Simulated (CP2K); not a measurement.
Band structure of Os (P-1, 2 atoms in the cell).

```yaml
crystal:
  lattice:
    - [2.74613, 0.00000, 0.00000]
    - [-1.37306, 2.37822, 0.00000]
    - [0.00000, 0.00000, 4.32631]
  atoms:
    - { symbol: Os, position: [0.32789, 0.66029, 0.25341] }
    - { symbol: Os, position: [0.67211, 0.33971, 0.74659] }
```

Computed with PBE, GPW, DZVP-MOLOPT-SR-GTH basis, GTH-PBE potentials (GTH_POTENTIALS) run with CP2K.

Settings: CUTOFF = 500 Ry; REL_CUTOFF = 50 Ry; SMEAR/METHOD = FERMI_DIRAC; ELECTRONIC_TEMPERATURE = 1160.45 K; KPOINTS/SCHEME = MONKHORST-PACK 9 9 5; XC_FUNCTIONAL = PBE; Os/BASIS_SET = DZVP-MOLOPT-SR-GTH; Os/POTENTIAL = GTH-PBE-q16; METHOD = GPW; EPS_DEFAULT = 1e-10; EXTRAPOLATION = USE_GUESS; NGRIDS = 5; SCF_GUESS = ATOMIC; EPS_SCF = 1e-07.

The starting cell comes from a database of computed structures (which also holds hypothetical and non-ambient phases and stackings), without a prior relaxation at this level. Its atoms were displaced at random from the sites of space group no. 194. Spin-orbit coupling is off. Spin polarisation is off. Values carry the incompleteness of an atom-centred basis.

Levels in eV from the Fermi level, bands 13 to 18:
```tsv
point	13	14	15	16	17	18
Γ	-2.87	-2.34	-2.28	-1.78	-1.55	-0.14
M	-3.15	-2.79	-1.98	1.85	2.46	2.58
K	-3.58	-3.48	-1.44	1.32	1.40	1.99
A	-3.36	-3.35	-3.32	-3.30	0.65	0.76
L	-1.47	-1.17	-0.30	-0.26	2.19	2.24
H	-3.57	-3.56	-1.60	-1.35	1.47	1.48
```

Bands cross the Fermi level along this path, so the cell is metallic at this level.

Higher empty bands are left out: an atom-centred basis made for the valence describes them poorly.
